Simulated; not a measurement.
Start of a relaxation of rock-salt YAs (0 0 1) on zinc-blende InP (0 0 1) (film strained to the substrate, faces as cut), prepared with a machine-learned potential:

```xyz
19
Lattice="4.2144 0.0000 0.0046 0.0000 4.2144 0.0240 -0.3207 -0.5393 27.4424" Properties=species:S:1:pos:R:3 pbc="T T T"
In     0.0070     0.0394     5.4031
In     2.0170     2.2703     2.4323
In    -0.0079     0.0430    11.3635
In     2.1095     2.1605     8.3970
In     2.1258     2.1522    14.3429
P     -0.0422     2.1692     3.9226
P      2.3749     0.1776     0.9389
P      0.0008     2.1565     9.8838
P      2.1099     0.0586     6.8977
P     -0.0078     2.0217    15.8481
P      2.0980     0.0414    12.8499
As     0.7422    -0.1991    20.6343
As     2.8725     1.9603    17.9239
As     0.6899    -0.3521    26.3654
As     2.8281     1.8682    23.5939
Y      2.8472     1.9032    20.7095
Y      0.7182    -0.1316    17.7058
Y      2.7853     1.7569    26.4665
Y      0.7217    -0.2352    23.5310
```

Calculation: PBE (plane waves to 420 eV, PAW). Spin–orbit coupling is left out; the runs are not spin-polarised. Its k-point mesh 7×7×1, Fermi–Dirac width 0.05 eV.

Held fixed: cell quantities a, b, gamma; free forces relaxed under 0.04 eV/Å.

Task: What does it relax into, and how much energy is released?

Result: The energy falls by 0.218 eV, and the end has space group P1.

```xyz
19
Lattice="4.2143 0.0002 -0.0219 0.0001 4.2141 0.0510 -0.4933 -0.3645 27.6405" Properties=species:S:1:pos:R:3 pbc="T T T"
In    -0.1862     0.1441     5.4500
In     1.8578     2.2950     2.4753
In    -0.1720     0.0731    11.4164
In     1.9274     2.2208     8.4475
In     2.0648     2.1578    14.4273
P     -0.2287     2.2712     3.9621
P      2.3352     0.2045     0.9124
P     -0.1737     2.1985     9.9357
P      1.9266     0.1313     6.9130
P     -0.1260     2.0903    16.0397
P      1.9374     0.0645    12.8914
As     0.8393    -0.0669    20.8079
As     2.6798     2.0636    18.0576
As     0.5739    -0.1445    26.5755
As     2.9429     2.0038    23.7892
Y      2.9745     2.0403    20.8844
Y      0.5564    -0.0373    17.8749
Y      2.7192     1.9652    26.6155
Y      0.8490    -0.1005    23.6482
```
